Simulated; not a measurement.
Start of a relaxation of GaN-ML on BP-ML (BP-ML is planar boron phosphide; with B/P of the lower layer towards Ga/N of the upper; BP-ML and GaN-ML a predicted or substrate-bound sheet, here free; layers strained to one cell):

```yaml
crystal:
  lattice:
    - [3.20577, 0.00000, 0.00000]
    - [-1.60289, 2.77628, 0.00000]
    - [0.00000, 0.00000, 21.35000]
  atoms:
    - { symbol: B, position: [0.33333, 0.66667, 0.42155] }
    - { symbol: P, position: [0.66667, 0.33333, 0.42155] }
    - { symbol: Ga, position: [0.33333, 0.66667, 0.57845] }
    - { symbol: N, position: [0.00000, 0.00000, 0.57845] }
```

Computed with PBE (plane waves to 420 eV, PAW). No spin–orbit coupling. Its k-point mesh 12×12×1, Fermi–Dirac width 0.01 eV. A dipole correction is on.

Without a dispersion term the force test is met over a range of spacings. Held fixed: the whole cell; free forces relaxed under 0.012 eV/Å.

**Question.** What does it relax into, and how much energy is released?

**Answer.** The energy falls by 0.036 eV, and the end has space group P3m1, which the start had and the run cannot lower; the largest move of an atom within the cell is 0.367 Å (N4).

```yaml
crystal:
  lattice:
    - [3.20577, 0.00000, 0.00000]
    - [-1.60289, 2.77628, 0.00000]
    - [0.00000, 0.00000, 21.35000]
  atoms:
    - { symbol: B, position: [0.33333, 0.66667, 0.40441] }
    - { symbol: P, position: [0.66667, 0.33333, 0.40455] }
    - { symbol: Ga, position: [0.33333, 0.66667, 0.59539] }
    - { symbol: N, position: [0.00000, 0.00000, 0.59565] }
```
